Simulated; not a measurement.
Unnamed-code run on Li3N (P6/mmm, 4 atoms in the cell): self-consistent single point.

Level of theory: PBE0, PAW files made with PBE (plane waves; the unnamed code).

```
Li3N
1.0
    3.52959     0.00000     0.00000
   -1.76480     3.05672     0.00000
    0.00000     0.00000     3.76907
Li N
3 1
Direct
  0.00000   0.00000   0.50000
  0.33333   0.66667   0.00000
  0.66667   0.33333   0.00000
  0.00000   0.00000   0.00000
```

Reference input (self-consistent single point, DFT, PBE0, plane waves, PAW files made with PBE): basis.ecutwfc = 420 eV; kpoints.mp_grid.grid = 6 6 5; hamiltonian.xc = pbe0; hamiltonian.pseudopotentials = {kind: paw} (the program's default PAW files); scf.occupations.method = fixed. This run's input differs from it in these lines:

Unnamed-code input:
```diff
@@ -11,3 +11,3 @@
 basis:
-  ecutwfc: 420.0 eV
+  ecutwfc: 295.0 eV
 kpoints:
```

The program printed (abridged):

```
   [... inner SCF lines left out ...]
SCF 1 stopped early in 6 iterations: F = -999.286158 eV  dr2 = 2.43e-6
Functional: x = 0.75 pbe(κ = 0.804, μ = 0.2195149727645171) + 0.25 exact, c = pbe(β = 0.06672455060314922)
Exchange kernel: α = 0.2500, full range, Wigner–Seitz truncation, v(0) = 12983.6265 eV·Å³, q-mesh 6×6×5, nearest image of the exchange supercell L = 18.85 Å, …
SCF 2 stopped early in 6 iterations: F = -999.460513 eV  dr2 = 3.83e-6
hybrid outer 1: dexx = +8.789e-3 eV, tail = 1.31e-5 eV
Exchange kernel: α = 0.2500, full range, Wigner–Seitz truncation, v(0) = 12983.6265 eV·Å³, q-mesh 6×6×5, nearest image of the exchange supercell L = 18.85 Å, …
SCF 3 converged in 4 iterations: F = -999.460532 eV  dr2 = 5.99e-9
hybrid outer 2: dexx = +5.520e-7 eV, tail = 1.50e-8 eV, Δε = 2.51e-3 eV (about 9.66e-5 eV left of the loop's levels)
hybrid SCF converged: 2 outer / 10 inner (+6 warm-up), last move |dexx| = 5.52e-7 eV, tail = 1.50e-8 eV
Stability not checked (fock_operator)
Free energy (F): -999.460532 eV
Frozen-core exchange: fock
Internal energy: -999.460532 eV  (E = F + TS)
E sigma→0 (E₀):  -999.460532 eV
Fermi energy:    1.666940 eV
--- Forces (eV/Å), atoms counted from 1 ---
  atom   1  Li     0.00000000     0.00000000     0.00000000
   [... zero for the other atoms too ...]
--- Stress (GPa, compression-positive) ---
        3.671833       0.000000       0.000000
       -0.000000       3.671833       0.000000
        0.000000       0.000000       3.555006
  P = ⅓ Tr σ = 3.6329 GPa (36.329 kbar)
  The stress holds the Pulay correction. Without it, at fixed plane waves, as pw.x and ABINIT print it: P = -1.6830 GPa
```

The run converged, with 16 iterations in all over 3 SCF loops. Against the reference run the free energy rises by 56.1 meV/atom, the pressure moves little (3.64 to 3.63 GPa) and the gap on the mesh goes from 2.924 to 2.905 eV.

The starting cell comes from a database of computed structures (which also holds hypothetical and non-ambient phases and stackings), without a prior relaxation at this level. Its lattice was rescaled by a random factor within 2.5 % of one. The unnamed code's pressure includes its estimate of the finite-basis (Pulay) stress. Without the estimate this run gives -1.68 GPa. The cutoff lies below the one recommended for these files.
